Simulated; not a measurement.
A stack in vacuum: InTe (1×1) on Sb2Te3 (1×1), started at antiparallel, shifted by (2/3,1/3) (facing atoms over hollows or bridges; InTe a predicted or substrate-bound sheet, here free; layers strained to one cell).

Values marked by level come from PBE+D3(BJ) (plane waves to 420 eV, PAW); HSE06 (plane waves to 420 eV, PAW). Geometries and values that name no level are of the first. Spin–orbit coupling is left out; with elements this heavy it can move edges by tenths of an eV. Its k-point mesh 9×9×1, Fermi–Dirac width 0.01 eV. HSE06 ran on meshes of its own (6×6×1); its edges and gaps are taken over the mesh and over extra points off it, mostly where PBE has its edges. A dipole correction is on.

### Question
Predict its spacing, binding, gap and band alignment.

### Answer
The gap between facing atomic planes comes out as 2.88 Å and the step of the vacuum level across the stack (top less bottom) is -0.03 eV. The in-plane strain of InTe against the same sheet relaxed alone is -1.6 % and the interaction energy of the frozen layers is -23.4 meV/Å². The interaction energy without the D3 term at this geometry is +2.7 meV/Å². The PBE gap over the mesh and listed points off it is 0.74 eV, direct, the valence and conduction edges under the vacuum level of the lower face comes out as 4.90 and 4.16 eV and the HSE06 gap at the same geometry is 1.06 eV. The valence and conduction offsets, upper less lower, from the shift of the potential inside the sheets is -0.55 and +0.34 eV and the pair of offsets from the separate layers' vacuum levels is -0.50 and +0.38 eV. The alignment is type I (straddling).
